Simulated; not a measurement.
# Li2S: stress against strain

Li2S (antifluorite, Fm-3m, 15.069 Å³/atom at rest, cube axes along x, y and z) under a strain ε along a cube axis (axis z), the other axes held. PBEsol in a plane-wave DFT program (PAW, default set), 420 eV, 10×10×10 Γ-centred mesh, Fermi-Dirac smearing 0.05 eV; ions are relaxed within the symmetry of each cell. Stress is positive for a compressed cell.

Here s stands for strain and y for stress zz.

```
strain (%)  stress zz (GPa)
----------  ---------------
-3.00                     ?
-1.50                  1.32
-1.00                  0.87
-0.50                  0.43
0.00                   0.00
0.50                  -0.43
1.00                  -0.85
1.50                  -1.26
```

Fit y of the 7 rows that show it with a straight line. Means: s 0, y 0.011. About the means, the sum of products is -6.0200 and the sum of squares of s is 7.0000; the slope is their ratio. Least squares gives y = 0.011 - 0.8600·s. Residuals (row less fit): 0.019, -0.001, -0.011, -0.011, -0.011, -0.001, 0.019; standard error 0.015 (degrees of freedom: 5). The slope gives the elastic constant C11 = 86 ± 0.6 GPa.

Task: What does the fit predict for y at s = -3.00, and how far is the calculated value from it?

Result: y = 0.011 - 0.8600 × (-3.0) = 2.591 GPa. The calculation gives 2.69 GPa, 0.099 GPa above the prediction (2.5 % of the range of y in the table). The row lies outside the fitted rows, so this is an extrapolation. From the scatter of the fitted rows alone, a prediction at this place has a standard error of 0.023 GPa, so the miss is 4.3 times that.

One order more, fitted to all 13 runs of the series, follows each within 0.01, so the miss is the next term of a smooth law. Rows are the converged runs of the series near zero and its far end; series whose fitted rows scatter by over a few per cent of the range, as at a crossing or softening among them, aren't shown in this form. Most that stay on the fit to the last digits aren't either.
